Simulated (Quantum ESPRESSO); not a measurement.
One base run on K2H2C2O5 (C2/c, 22 atoms in the cell) and variants with one or two settings moved

```yaml
crystal:
  lattice:
    - [4.61667, -3.11821, 0.00000]
    - [4.61667, 3.11821, 0.00000]
    - [-3.65620, 0.00000, 10.03116]
  atoms:
    - { symbol: K, position: [0.29963, 0.96289, 0.13133] }
    - { symbol: K, position: [0.70037, 0.03711, 0.86867] }
    - { symbol: K, position: [0.03711, 0.70037, 0.36867] }
    - { symbol: K, position: [0.96289, 0.29963, 0.63133] }
    - { symbol: H, position: [0.63407, 0.43901, 0.19331] }
    - { symbol: H, position: [0.36593, 0.56099, 0.80669] }
    - { symbol: H, position: [0.56099, 0.36593, 0.30669] }
    - { symbol: H, position: [0.43901, 0.63407, 0.69331] }
    - { symbol: C, position: [0.91002, 0.55842, 0.05250] }
    - { symbol: C, position: [0.08998, 0.44158, 0.94750] }
    - { symbol: C, position: [0.44158, 0.08998, 0.44750] }
    - { symbol: C, position: [0.55842, 0.91002, 0.55250] }
    - { symbol: O, position: [0.85667, 0.39383, 0.09135] }
    - { symbol: O, position: [0.14333, 0.60617, 0.90865] }
    - { symbol: O, position: [0.60617, 0.14333, 0.40865] }
    - { symbol: O, position: [0.39383, 0.85667, 0.59135] }
    - { symbol: O, position: [0.83393, 0.80393, 0.09151] }
    - { symbol: O, position: [0.16607, 0.19607, 0.90849] }
    - { symbol: O, position: [0.19607, 0.16607, 0.40849] }
    - { symbol: O, position: [0.80393, 0.83393, 0.59151] }
    - { symbol: O, position: [0.50285, 0.49715, 0.25000] }
    - { symbol: O, position: [0.49715, 0.50285, 0.75000] }
```

Base run A: LDA (PZ), GBRV 1.5 ultrasoft (LDA) pseudopotentials in Quantum ESPRESSO, self-consistent single point.

Its settings: ecutwfc = 40 Ry; ecutrho = 200 Ry; occupations = smearing; smearing = gaussian; degauss = 0.00147 Ry; K_POINTS = automatic 5 5 3 0 0 0; conv_thr = 1e-09 Ry; mixing_beta = 0.3.

The starting cell comes from a database of computed structures (which also holds hypothetical and non-ambient phases and stackings), without a prior relaxation at this level. Its lattice was rescaled by a random factor within 2.5 % of one. In the base run, forces exceed 1 eV/Å.

ΔF is the free energy per atom less that of run A. 

Run A gave: pressure (GPa) -2.85; largest force (eV/Å) 1.209; gap on the mesh (eV) 3.401; k-points 24.

Runs:
- B: conv_thr: 1e-09 Ry → 7.3e-05 Ry
- C: nosym: default → true
- D: startingwfc: default → atomic

Task: What does run B change against A?

Result: The free energy hardly moves (within 1 meV/atom), the pressure goes from -2.85 to -2.36 GPa, the largest force hardly changes (1.209 to 1.213 eV/Å) and the gap on the mesh hardly changes (3.401 to 3.407 eV).

```tsv
run	ΔF (meV/atom)	pressure (GPa)	largest force (eV/Å)	gap on the mesh (eV)	k-points
A	0.00	-2.85	1.209	3.401	24
B	0.02	-2.36	1.213	3.407	24
C	0.00	-2.85	1.209	3.401	38
D	0.00	-2.85	1.209	3.401	24
```
